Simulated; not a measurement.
Consider TiC in the rock salt structure (space group Fm-3m, No. 225; a = 4.3331 Å; relaxed with 0.1 eV smearing). Axes: x, y, z lie along the cube axes.

(Cell as relaxed with PBE.)

Levels (PAW): PBE (420 eV, no SOC); PBEsol (420 eV, no spin-orbit coupling).

Each level relaxes its own structure.

```json
[
 {"base": "volume per atom", "PBE": "10.17 Å³", "PBEsol": "9.89 Å³"},
 {"base": "lattice parameter a", "PBE": "4.333 Å", "PBEsol": "4.293 Å"},
 {"base": "band gap", "PBE": "zero", "PBEsol": "zero"}
]
```

Now apply this change: compressive biaxial strain of 2.89 % in the plane normal to [001], as in epitaxy on a mismatched substrate; the out-of-plane cell vector and the atoms relax.

| quantity | PBE | PBEsol |
|---|---|---|
| energy relative to the base (free energy F) | +34 meV/atom | … |
| volume per atom | 9.73 Å³ | … |
| mean in-plane stress (compression positive) | +19.6 GPa | … |

Given the PBE results, estimate those of PBEsol.


- energy relative to the base (free energy F), PBEsol: +36 meV/atom
- volume per atom, PBEsol: 9.46 Å³
- mean in-plane stress (compression positive), PBEsol: +21.3 GPa

PBE's energy relative to the base lies 1.9 meV/atom below PBEsol's; PBE's volume per atom lies 0.27 Å³ above PBEsol's (2.9 %); PBE's in-plane stress lies 1.7 GPa below PBEsol's. Neither level is exact; PBEsol is the comparison here, not a measurement.

Whether these cells are dynamically stable was not tested. The base started in Pnma and relaxed to Fm-3m at this level. The final runs are not spin-polarised.
